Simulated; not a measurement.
## A computed series for ScF3: pressure series

Consider ScF$_{3}$ in the ReO3 type structure (space group Pm-3m, No. 221; a = 4.0205 Å).

Cell and atoms are relaxed at each pressure.

Calculations: PBEsol (PAW, scalar-relativistic without spin-orbit coupling).

```
change            band gap  width of the top valence band  shortest interatomic distance
----------------  --------  -----------------------------  -----------------------------
base               6.26 eV                        0.57 eV                        2.010 Å
pressure −2 GPa    6.15 eV                        0.55 eV                        2.025 Å
pressure −1 GPa    6.21 eV                        0.56 eV                        2.017 Å
pressure 1.5 GPa         …                        0.59 eV                              …
pressure 3 GPa     6.41 eV                        0.60 eV                        1.991 Å
pressure 5 GPa     6.50 eV                        0.60 eV                        1.979 Å
pressure 7.5 GPa   6.60 eV                        0.61 eV                        1.966 Å
pressure 10 GPa    6.70 eV                        0.62 eV                        1.954 Å
```

Question: Complete the table.

Answer: 
- pressure 1.5 GPa, band gap: 6.34 eV
- pressure 1.5 GPa, shortest interatomic distance: 2.000 Å

Load acts through the strain it causes; cell and atoms are relaxed under it. Whether these cells are dynamically stable was not tested. No other phases were tried under pressure. The base started in R32 and relaxed to Pm-3m at this level. The final runs are not spin-polarised.
